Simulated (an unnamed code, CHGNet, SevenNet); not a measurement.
HfGe2 (Cmcm, No. 63, 6 atoms in the cell; start mp-13683): properties by level of theory

| level (code) | volume per atom (Å³/atom) | formation enthalpy (eV/atom) |
|---|---|---|
| CHGNet 0.3.0 | 18.20 | -0.614 |
| SevenNet-0 | 18.17 | -0.501 |
| SevenNet-l3i5 | 18.15 | -0.482 |
| LDA (unnamed code) | [?] | [?] |
| PBE-D4 (unnamed code) | 17.70 | [?] |

Complete the blanks.


- LDA (unnamed code), volume per atom (Å³/atom): 16.95
- LDA (unnamed code), formation enthalpy (eV/atom): -0.577
- PBE-D4 (unnamed code), formation enthalpy (eV/atom): -0.524

Caveats: the relaxation could not lower the start's symmetry, so the cell can be a saddle point above a distorted one (CHGNet 0.3.0, SevenNet-0, SevenNet-l3i5, LDA, PBE-D4). The unnamed code's density-functional and Hartree–Fock values are scalar-relativistic unless marked +SOC, with PAW data made under PBE.

A start named mp-… is a Materials Project structure, which need not be a measured phase.
